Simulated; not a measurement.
Consider a 32-atom cell of (Ru,Os)Si started in the FeSi (B20) type structure, site fractions Ru 0.125, Os 0.875, short-range order +0.05 in the first shell of the mixed sites (0 is random, a negative value favours unlike neighbours), space group P1 at the end. Its start:

```
CELL_PARAMETERS angstrom
      4.76213     4.76096     4.76129
     -4.76271     4.76390    -4.76364
     -4.76119    -4.76331     4.76269
ATOMIC_POSITIONS crystal
  Os 0.50074 0.38061 0.24973
  Os 0.49969 0.88172 0.74992
  Os 0.00161 0.88326 0.25302
  Os 0.00002 0.38218 0.74851
  Os 0.61739 0.36894 0.61825
  Ru 0.61802 0.86825 0.11842
  Os 0.11693 0.86714 0.61724
  Os 0.11917 0.36824 0.11795
  Os 0.74884 0.74917 0.63099
  Os 0.75111 0.25003 0.13079
  Os 0.24909 0.24894 0.63106
  Os 0.24881 0.74997 0.13152
  Os 0.13141 0.49864 0.49959
  Os 0.13136 0.99958 0.00017
  Ru 0.63144 0.00061 0.50051
  Os 0.63311 0.49955 0.00077
  Si 0.49905 0.58960 0.75108
  Si 0.49987 0.08756 0.24850
  Si 0.99967 0.09021 0.74972
  Si 0.00051 0.58888 0.25002
  Si 0.41167 0.66294 0.41090
  Si 0.41242 0.16081 0.91105
  Si 0.91017 0.15992 0.41114
  Si 0.91042 0.66159 0.91273
  Si 0.25049 0.25068 0.33848
  Si 0.25050 0.75029 0.83960
  Si 0.74924 0.74962 0.33915
  Si 0.75117 0.24990 0.83871
  Si 0.83816 0.49998 0.50088
  Si 0.83699 0.99795 0.99845
  Si 0.34025 0.00071 0.50073
  Si 0.34065 0.50255 0.00038
```

The mixing enthalpy is taken against the end members in the FeSi (B20) type type (which need not be the stable form of RuSi and OsSi), relaxed in the same cell and mesh.

Computed with PBE (plane waves to 420 eV, PAW). Spin–orbit coupling is left out; the runs are not spin-polarised. Its k-point mesh 5×5×5, Fermi–Dirac width 0.05 eV.

```tsv
end member	weight	volume per atom (Å³)
RuSi	0.125	13.28
OsSi	0.875	13.73
```

Task: Predict the alloy's volume, bond lengths and mixing enthalpy.

Result: The volume per atom is 13.66 Å³, the Os–Si bonds comes out as 2.575 Å on average, from 2.383 to 2.806 (98) and the Ru–Si bonds is 2.561 Å on average, from 2.379 to 2.774 (14). The mixing enthalpy per site of the mixed sublattice comes out as -5 meV and the departure of the mean lattice parameter from Vegard's line is under 0.15 %, inside the noise of the relaxations.
